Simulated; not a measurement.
Base system: MoS₂ (space group P6_3/mmc, No. 194; a = 3.109 Å, c = 11.709 Å; layered, stacked along the Cartesian z axis).

The values are results of Kohn–Sham DFT with the PBEsol-D3(BJ) functional, run with PAW and 420 eV plane waves, no spin-orbit coupling, not measurements.

Base values:

| Property | Value |
|---|---|
| Pressure | 0.00 GPa |

Now apply this change: the cell is scaled by 1.0300 in all directions; the atoms relax in the strained cell.

Q: What happens to the largest internal atomic displacement?

A: The largest internal atomic displacement amounts to 0.073 Å.

Q: Predict the new energy relative to the base.

A: The energy goes up by 33 meV/atom.

Q: What happens to the pressure?

A: The pressure (mean of the normal stresses, compression positive) goes from zero to -6.42 GPa.

Whether these cells are dynamically stable was not tested.
